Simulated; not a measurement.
The parent structure is PtS₂ in the CdI2 type structure (space group P-3m1, No. 164; a = 3.584 Å, c = 4.657 Å; layered, stacked along the Cartesian z axis). Axes: x lies along a and z along c of the hexagonal cell.

Calculations: DFT with PBE-D3(BJ), PAW potentials and a 420 eV plane-wave cutoff, scalar-relativistic without spin-orbit coupling.

Before the change:

| Quantity | Result |
|---|---|
| Shortest interatomic distance | 2.395 Å |
| Pressure | 0.0 GPa |
| Band gap | zero |

Now apply this change: tensile biaxial strain of 1.00 % in the plane normal to [001], as in epitaxy on a mismatched substrate; the out-of-plane cell vector and the atoms relax.

**Question.** Predict the new shortest interatomic distance.

**Answer.** The shortest interatomic distance goes up by 0.008 Å to 2.403 Å.

**Question.** Estimate the effect on the pressure.

**Answer.** The pressure (mean of the normal stresses, compression positive) goes from zero to -1.6 GPa.

**Question.** Estimate the effect on the band gap.

**Answer.** The band gap is still zero.

With Pt present, leaving out spin-orbit coupling can change the band edges. Whether these cells are dynamically stable was not tested. The final runs are not spin-polarised. The zero or small gap of PtS2 can change with the level of theory.
